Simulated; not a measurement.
Cell and atoms of amorphous Ti24Si24O3:

```xyz
51
Lattice="9.1808 -0.1295 -0.1447 -0.1295 8.9537 -0.1066 -0.1447 -0.1066 9.3490" Properties=species:S:1:pos:R:3 pbc="T T T"
Ti     0.5950     5.0099     1.3993
Ti     4.7888     7.1623     6.9815
Ti     4.4650     5.0898     5.0037
Ti     2.4198     0.7912     6.9336
Ti     7.1297     1.1534     5.6390
Ti     5.8471     7.8677     3.9333
Ti     3.2619     6.4916     2.1537
Ti     2.5331     7.5019     5.1639
Ti     5.5153     2.6591     0.6585
Ti     1.9362     2.5364     8.9795
Ti     5.7436     5.3714     2.1449
Ti     8.7461     6.5273     7.9665
Ti     8.0295     7.5403     1.4268
Ti     3.3351     8.6698    -0.1314
Ti     2.8140     2.1563     4.3352
Ti     4.5567     3.4740     7.2767
Ti     0.0393     3.0693     4.1982
Ti     8.4117     1.8083     0.8864
Ti     7.3274     4.3241     6.2865
Ti     1.4604     0.3883     2.3519
Ti     8.0782     5.5248     3.8552
Ti     6.7837     8.6533     8.4785
Ti     2.2608     5.7917     7.9630
Ti     6.6163     4.9476     8.8425
Si     4.5652     0.6067     5.4058
Si     3.5096     1.7383     1.7024
Si     7.9836     0.7346     3.2255
Si     0.8525     0.5763     4.7928
Si     2.2683     3.6360     6.3763
Si     3.9758     4.6778     0.2650
Si     6.3920     3.4142     4.1026
Si     8.9278     8.7122     6.5825
Si     0.5282     0.2025     9.1539
Si     7.5829     3.8041     1.9496
Si     6.9268     2.3622     7.9759
Si     5.2104     7.0355     0.3271
Si     3.7430     8.8478     3.0522
Si     1.4759     2.8733     2.1393
Si     4.8864     1.0280     7.8125
Si     1.9463     4.8570     3.7533
Si     1.3374     7.2452     0.6527
Si    -0.1379     4.1226     8.4530
Si     4.1324     3.7410     2.8298
Si     0.5912     5.3504     6.0088
Si     6.0711     0.3621     1.6532
Si     7.2224     7.2415     5.9573
Si     0.8544     7.0566     3.1673
Si     0.0984     2.3859     6.8150
O      5.5357     5.1765     6.8323
O      6.9366     6.7316     2.8319
O      2.8387     7.6707     7.2900
```

The numbers are results of PBE, scalar-relativistic without spin-orbit coupling (plane waves to 420 eV, PAW), not measurements. The usual formal charges leave 186 electrons over, so the level spacing at the Fermi energy parts defect or band states and needn't be the band gap.

A CHGNet melt-quench gave the starting glass, which DFT then relaxed. O atoms were pushed apart under 1.9 Å during the dynamics, to hinder bonds among them. The hot cell started wider than the set density and was brought back towards it in steps. It is the lowest in DFT energy of 2 quenches. It is a model cell: composition and starting density were chosen by hand, and all elements were melted together. No dispersion term was used. Its density started from a set value of 3.93 and ended at 4.04 g/cm³. Cooling (nominally 300 K/ps over its main leg) ran many orders faster than in experiment, which tends to leave more defects and strain. One small periodic cell is one sample of the glass; other quenches scatter about these values. Volume and shape were free in the relaxation. On a 2×2×2 Γ-centred mesh force components of up to 0.18 eV/Å stay, since the relaxation ran on one k-point at (1/4, 1/4, 1/4).

Cut-offs for bonds: Ti-Ti 3.12 Å, Ti-Si 2.78 Å, Ti-O 2.49 Å, Si-Si 2.60 Å, Si-O 2.12 Å, O-O 1.58 Å. Two cations that share two anions don't count as bonded, nor two that share one unless they lie closer than Ti-Ti 3.04 Å, Ti-Si 2.71 Å, Si-Si 2.38 Å.

Q: Give the coordination numbers, mean bond lengths and angles.

A: 
The mean coordination of Ti by anions comes out as 0.58 (11 with 0, 12 with 1, 1 with 2); 170 close contacts or bonds to cations besides and the mean coordination of Si by anions is 0.00 (24 with 0); 142 close contacts or bonds to cations besides. The mean coordination of O is 4.67 (1 with 4, 2 with 5) and the mean Ti-Si close contact is 2.617 Å (spread 0.086 Å, 104 counted). The mean Ti-Ti close contact is 2.919 Å (spread 0.112 Å, 33 counted). The mean Si-Si bond is 2.446 Å (spread 0.067 Å, 19 counted). The mean Ti-O bond comes out as 2.071 Å (spread 0.106 Å, 14 counted) and the bond angle at Ti is mean 97.3°, spread 33.5°. The bond angle at Si comes out as mean 100.3°, spread 31.8°. The bond angle at O is mean 107.2°, spread 23.9°.
